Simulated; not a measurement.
The parent structure is a 16-atom supercell of GeSe in the GeS type structure (space group Pnma, No. 62; a = 10.967 Å, b = 3.798 Å, c = 4.546 Å; layered, stacked along the Cartesian x axis) at its relaxed geometry.

Calculations: r2SCAN+rVV10 (PAW; 500 eV plane waves; spin-orbit coupling left out).

Base values:

The pressure comes out as 0.0 GPa. The mean distance from the defect site to its nearest host atoms is 4.84 bohr.

Modification: one Ge atom is replaced by Cd, atoms relaxed at fixed cell, starting from a slightly rattled geometry.

**Question.** What does the calculation give for the pressure after the change?

**Answer.** The pressure is still 0.0 GPa.

**Question.** What does the calculation give for the mean distance from the defect site to its nearest host atoms after the change?

**Answer.** The mean distance from the defect site to its nearest host atoms rises by 0.248 bohr (4.84 bohr → 5.08 bohr).

The magnetic state is the one reached from the starting moments; the real material's order can differ, and small cells can't hold many antiferromagnetic ones. The cell is small, so the values are those of an ordered compound at a high defect concentration; dilute-limit values will differ. Seeded moments were not kept for Cd on a Ge site. The defect cell is spin-polarised and ends with 0.0 μB.
